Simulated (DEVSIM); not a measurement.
Device: CdTe p-n junction from an implanted or diffused profile, at 300 K.

```
layer (left to right)  material  thickness (μm)  Nd (cm⁻³)  τn (s)  τp (s)
---------------------  --------  --------------  ---------  ------  ------
1                          CdTe            8.60     1.3e14  1.1e-9  1.1e-9
```

Added acceptor profile: 2e17 cm⁻³ × exp(−(x − 0 μm)²/(2·(0.024 μm)²)). Left contact: ohmic. Right contact: ohmic. Voltage is applied to the left contact. Recombination: SRH at mid-gap. Mobility is constant in doping.

This is a model device: material constants are rounded textbook-type values typed into the input, and sizes, dopings and lifetimes were drawn at random. Values at 300 K.

```csv
parameter,CdTe
gap (eV),1.5
affinity (eV),4.28
permittivity,10.2
Nc (cm⁻³),8e17
Nv (cm⁻³),1.8e19
μn (cm²/Vs),1000
μp (cm²/Vs),80
```

Model (solved in DEVSIM): 1D drift-diffusion, Boltzmann statistics, complete ionisation; no tunnelling, impact ionisation, image-force lowering or self-heating.

Give the dark forward current.


```json
[
 {"V (V)": "0.05", "J (A/cm²)": "2.3e-9"},
 {"V (V)": "0.15", "J (A/cm²)": "2.3e-8"},
 {"V (V)": "0.25", "J (A/cm²)": "1.8e-7"},
 {"V (V)": "0.35", "J (A/cm²)": "1.3e-6"},
 {"V (V)": "0.45", "J (A/cm²)": "1.0e-5"},
 {"V (V)": "0.55", "J (A/cm²)": "7.9e-5"},
 {"V (V)": "0.65", "J (A/cm²)": "0.00063"},
 {"V (V)": "0.75", "J (A/cm²)": "0.0054"},
 {"V (V)": "0.85", "J (A/cm²)": "0.050"},
 {"V (V)": "0.95", "J (A/cm²)": "0.40"},
 {"V (V)": "1.05", "J (A/cm²)": "1.6"},
 {"V (V)": "1.15", "J (A/cm²)": "3.7"},
 {"V (V)": "1.25", "J (A/cm²)": "6.2"},
 {"V (V)": "1.35", "J (A/cm²)": "9.0"},
 {"V (V)": "1.45", "J (A/cm²)": "12"},
 {"V (V)": "1.55", "J (A/cm²)": "15"},
 {"V (V)": "1.65", "J (A/cm²)": "19"},
 {"V (V)": "1.75", "J (A/cm²)": "23"},
 {"V (V)": "1.85", "J (A/cm²)": "26"},
 {"V (V)": "1.95", "J (A/cm²)": "30"}
]
```
